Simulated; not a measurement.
```yaml
crystal:
  lattice:
    - [5.70874, -0.03415, 0.01214]
    - [-0.06358, 9.39398, 0.01392]
    - [0.01085, 0.00789, 5.10289]
  atoms:
    - { symbol: Ti, position: [0.58486, 0.38086, 0.29838] }
    - { symbol: Sn, position: [0.57092, 0.87596, 0.29325] }
    - { symbol: Ti, position: [0.91515, 0.36915, 0.79097] }
    - { symbol: Sn, position: [0.92909, 0.87403, 0.79608] }
    - { symbol: Ti, position: [0.43931, 0.13038, 0.78853] }
    - { symbol: Sn, position: [0.41050, 0.61737, 0.79730] }
    - { symbol: Sn, position: [0.08948, 0.13263, 0.29202] }
    - { symbol: Ti, position: [0.06069, 0.61962, 0.30081] }
    - { symbol: O, position: [0.86944, 0.48724, 0.12463] }
    - { symbol: O, position: [0.85622, 0.99220, 0.12674] }
    - { symbol: O, position: [0.63712, 0.48208, 0.61769] }
    - { symbol: O, position: [0.63961, 0.99654, 0.62976] }
    - { symbol: O, position: [0.15643, 0.01338, 0.62202] }
    - { symbol: O, position: [0.11933, 0.50833, 0.62266] }
    - { symbol: O, position: [0.35770, 0.01783, 0.10056] }
    - { symbol: O, position: [0.37065, 0.50292, 0.14534] }
    - { symbol: O, position: [0.38067, 0.24167, 0.46666] }
    - { symbol: O, position: [0.34355, 0.73663, 0.46731] }
    - { symbol: O, position: [0.12937, 0.24709, 0.94399] }
    - { symbol: O, position: [0.14230, 0.73217, 0.98878] }
    - { symbol: O, position: [0.63059, 0.26276, 0.96469] }
    - { symbol: O, position: [0.64378, 0.75781, 0.96258] }
    - { symbol: O, position: [0.86287, 0.26792, 0.47165] }
    - { symbol: O, position: [0.86037, 0.75346, 0.45958] }
```

Methods: PBE (plane waves to 420 eV, PAW); HSE06 (plane waves to 420 eV, PAW). Geometries and values that name no level are of the first. No spin–orbit coupling; the runs are not spin-polarised. Its k-point mesh 4×2×4, Fermi–Dirac width 0.01 eV. HSE06 ran on meshes of its own (3×2×3); its edges and gaps are taken over the mesh and over extra points off it, mostly where PBE has its edges.

Task: Give the composition and order of this alloy cell, and its volume, bond lengths and gap.

Result: A 24-atom cell of (Ti,Sn)O2 started in the polar orthorhombic (Pca2_1) structure, site fractions Ti 0.500, Sn 0.500, short-range order 0.00 among the nearest mixed sites of the first mixed sublattice (0 is random, a negative value favours unlike neighbours), space group P-1 at the end.
The volume per atom is 11.40 Å³ and the O–Ti bonds (within 1.22 times the sum of covalent radii) comes out as 2.003 Å on average, from 1.860 to 2.237 (24). The O–Sn bonds (within 1.22 times the sum of covalent radii) is 2.089 Å on average, from 2.031 to 2.198 (24) and the check of the structure type is not passed: over a tenth of the atoms count other neighbours than the ideal type within 1.2 times their shortest bond (scaled by covalent radii), so no mixing enthalpy is given. The PBE gap over the mesh and listed points off it comes out as 2.64 eV. The HSE06 gap (3×2×3 mesh) comes out as 4.25 eV.
